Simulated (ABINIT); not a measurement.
**ABINIT run on Mn₂SeS (R-3m, 4 atoms in the cell): self-consistent single point**

Level of theory: PBEsol, norm-conserving pseudopotentials (PseudoDojo nc-sr-04 PBEsol standard) (plane waves; ABINIT).

Input as run:

```
# Mn2SeS, PseudoDojo nc-sr-04 PBEsol standard
pp_dirpath "./"
pseudos "Mn.upf, Se.upf, S.upf"
acell 5.8570527184 5.8570527184 5.8570527184 Angstrom
rprim
         0.2939157514    0.1696923382    0.9406476713
        -0.2939157514    0.1696923382    0.9406476713
        -0.0000000000   -0.3393846764    0.9406476713
natom 4
ntypat 3
znucl 25 34 16
typat 1 1 2 3
xcart
        -0.0000000000    0.0000000000    6.9304904536
        -0.0000000000    0.0000000000   24.3034112706
         0.0000000000    0.0000000000    0.0000000000
        -0.0000000000    0.0000000000   15.6169508621
ecut 96 Ry
ixc -116133
nsppol 2
spinat
      0 0 4
      0 0 4
      0 0 0
      0 0 0
occopt 3
tsmear 0.00367493
nband 39
kptopt 1
ngkpt 6 6 6
nshiftk 1
shiftk 0 0 0
nstep 60
tolvrs 1.0e-12
prtwf 0
prtden 0
enunit 2
```

Output (repeated stretches shortened):

```
 Symmetries : space group R-3 m (#166); Bravais hR (rhombohedral)

 -outvars: echo values of preprocessed input variables --------
            acell      1.1068225584E+01  1.1068225584E+01  1.1068225584E+01 Bohr
             ecut      4.80000000E+01 Hartree
           enunit           2
              ixc     -116133
         kptrlatt        6    0    0      0    6    0      0    0    6
          kptrlen      3.90375101E+01
            natom           4
            nband          39
            ngfft          72      72      72
             nkpt          32
           nspden           2
           nsppol           2
            nstep          60
             nsym          12
           ntypat           3
           occopt           3
            rprim      2.9391575140E-01  1.6969233820E-01  9.4064767130E-01
                      -2.9391575140E-01  1.6969233820E-01  9.4064767130E-01
                      -0.0000000000E+00 -3.3938467640E-01  9.4064767130E-01
          spgroup         166
           spinat      0.0000000000E+00  0.0000000000E+00  4.0000000000E+00
                       0.0000000000E+00  0.0000000000E+00  4.0000000000E+00
                       0.0000000000E+00  0.0000000000E+00  0.0000000000E+00
                       0.0000000000E+00  0.0000000000E+00  0.0000000000E+00
           tolvrs      1.00000000E-12
           tsmear      3.67493000E-03 Hartree
            typat      1  1  2  3
             xred      2.2188999902E-01  2.2188999902E-01  2.2188999902E-01
                       7.7810999657E-01  7.7810999657E-01  7.7810999657E-01
                      -2.2067144778E-09 -2.2067144778E-09 -2.2067144778E-09
                       4.9999999779E-01  4.9999999779E-01  4.9999999779E-01
            znucl       25.00000   34.00000   16.00000

== DATASET  1 ==================================================================

 Real(R)+Recip(G) space primitive vectors, cartesian coordinates (Bohr,Bohr^-1):
 R(1)=  3.2531258  1.8781931 10.4113006  G(1)=  0.1536983  0.0887378  0.0320165
 R(2)= -3.2531258  1.8781931 10.4113006  G(2)= -0.1536983  0.0887378  0.0320165
 R(3)=  0.0000000 -3.7563862 10.4113006  G(3)=  0.0000000 -0.1774755  0.0320165
 Unit cell volume ucvol=  3.8167818E+02 bohr^3
 Angles (23,13,12)=  3.41850649E+01  3.41850649E+01  3.41850649E+01 degrees

 getcut: wavevector=  0.0000  0.0000  0.0000  ngfft=  72  72  72
         ecut(hartree)=     48.000   => boxcut(ratio)=   2.08595

12 -116133 2 -1 1448                          pspcod,pspxc,lmax,lloc,mmax
     nproj     2     2     2

12 -116133 2 -1 1198                          pspcod,pspxc,lmax,lloc,mmax
     nproj     2     2     2

12 -116133 2 -1 1146                          pspcod,pspxc,lmax,lloc,mmax
     nproj     2     2     2

   3.65811074E+03                                ecore*ucvol(ha*bohr**3)

_setup2: Arith. and geom. avg. npw (full set) are    6062.958    6062.948
--- !BeginCycle
solver: {iscf: 7, nstep: 60, nline: 4, wfoptalg: 0, }
tolerances: {tolvrs: 1.00E-12, }
...

     iter   Etot(hartree)     deltaE(h) residm    vres2    magn
 ETOT  1  -348.99222030150    -3.49E+02 4.65E-01 6.01E+03 4.545
 ETOT  2  -348.61661838311     3.76E-01 8.27E-02 4.51E+04 3.463
 ETOT  3  -349.63609754286    -1.02E+00 2.99E-02 2.97E+03 4.274
 ETOT  4  -349.68779954857    -5.17E-02 1.78E-02 2.18E+03 4.325
 ETOT  5  -349.72716013004    -3.94E-02 1.21E-02 3.89E+01 4.387
 ETOT  6  -349.72786391848    -7.04E-04 1.52E-02 1.87E+00 4.337
   [... 12 lines left out ...]
 ETOT 19  -349.72832720447     2.44E-12 3.63E-04 4.48E-10 3.814
 ETOT 20  -349.72832720446     1.12E-11 3.44E-04 1.52E-10 3.814
 ETOT 21  -349.72832720447    -6.82E-12 4.36E-04 3.37E-11 3.814
 ETOT 22  -349.72832720447    -1.42E-12 3.94E-04 7.29E-12 3.814
 ETOT 23  -349.72832720448    -5.97E-12 4.83E-04 5.42E-13 3.814
 At SCF step   23       vres2   =  5.42E-13 < tolvrs=  1.00E-12 =>converged.

 Cartesian components of stress tensor (hartree/bohr^3)
  sigma(1 1)= -7.87734533E-05  sigma(3 2)=  0.00000000E+00
  sigma(2 2)= -7.87734563E-05  sigma(3 1)=  0.00000000E+00
  sigma(3 3)=  6.80897879E-05  sigma(2 1)=  0.00000000E+00

 Integrated electronic and magnetization densities in atomic spheres:
 Radius=ratsph(iatom), smearing ratsm=  0.0000. Diff(up-dn)=approximate z local magnetic moment.
 Atom    Radius    up_density   dn_density  Total(up+dn)  Diff(up-dn)
    1   2.00000     7.451582     5.621105     13.072687     1.830477
    2   2.00000     7.451582     5.621105     13.072687     1.830477
    3   2.00000     6.572906     6.622588     13.195493    -0.049682
    4   2.00000     2.048222     2.113380      4.161602    -0.065158
  Sum:             23.524292    19.978177     43.502469     3.546114
 Total magnetization (from the atomic spheres):             3.546114
 Total magnetization (exact up - dn):                       3.813841

 ----iterations are completed or convergence reached----

 reduced coordinates (array xred) for    4 atoms
       0.221889999021      0.221889999021      0.221889999021
       0.778109996565      0.778109996565      0.778109996565
      -0.000000002207     -0.000000002207     -0.000000002207
       0.499999997793      0.499999997793      0.499999997793
 cartesian forces (eV/Angstrom) at end:
    1      0.00000000000000    -0.00000000000000     0.49078328882639
    2     -0.00000000000000     0.00000000000000    -0.49078328882639
    3     -0.00000000000000    -0.00000000000000    -0.00000000000000
    4     -0.00000000000000    -0.00000000000000    -0.00000000000000
 frms,max,avg= 2.0036144E-01 4.9078329E-01   0.000E+00  0.000E+00  0.000E+00 e/A
 length scales= 11.068225583649 11.068225583649 11.068225583649 bohr
              =  5.857052718400  5.857052718400  5.857052718400 angstroms
 Fermi (or HOMO) energy (hartree) =   0.37491   Average Vxc (hartree)=  -0.46416
 Magnetization (Bohr magneton)=  3.81384096E+00
 Total spin up =  2.79069205E+01   Total spin down =  2.40930795E+01
   [... lines left out ...]
 Fermi (or HOMO) energy (eV) =  10.20190   Average Vxc (eV)= -12.63040
   [... lines left out ...]
 -67.87555  -67.84339  -37.99720  -37.97718  -37.97718  -37.92077  -37.92077  -36.84272
 -36.84272  -36.78517  -36.78517  -36.65813  -36.52332   -6.31697   -3.59524    2.08812
   4.08719    4.08719    8.13343    8.39226    8.39226    9.79906    9.79906    9.89080
   9.89080   10.57603   11.31705   11.31705   11.67719   13.56378   14.39644   14.39644
  15.11763   16.79018   16.79018   19.55542   20.59779   20.59779   21.69975
 prteigrs : prtvol=0 or 1, do not print more k-points.

--- !EnergyTerms
comment             : Components of total free energy in Hartree
kinetic             :  1.79349207363408E+02
hartree             :  9.09525783794471E+01
xc                  : -6.35922452323169E+01
Ewald energy        : -2.21259944936663E+02
psp_core            :  9.58428042581684E+00
local_psp           : -2.78873646311812E+02
non_local_psp       : -6.58831775277610E+01
internal            : -3.49722947839882E+02
'-kT*entropy'       : -5.37936459396975E-03
total_energy        : -3.49728327204476E+02
total_energy_eV     : -9.51659175827667E+03
band_energy         : -3.59090430183873E+01
...

-Cartesian components of stress tensor (GPa)         [Pressure=  8.7731E-01 GPa]
- sigma(1 1)= -2.31759462E+00  sigma(3 2)=  0.00000000E+00
- sigma(2 2)= -2.31759471E+00  sigma(3 1)=  0.00000000E+00
- sigma(3 3)=  2.00327039E+00  sigma(2 1)=  0.00000000E+00

 Calculation completed.
```

The run converged in 23 iterations.

The starting cell comes from a database of computed structures (which also holds hypothetical and non-ambient phases and stackings), without a prior relaxation at this level. The magnetic order is the one reached from the typed start; others were not searched systematically.

Cost on one core of a shared machine: roughly 20 min.
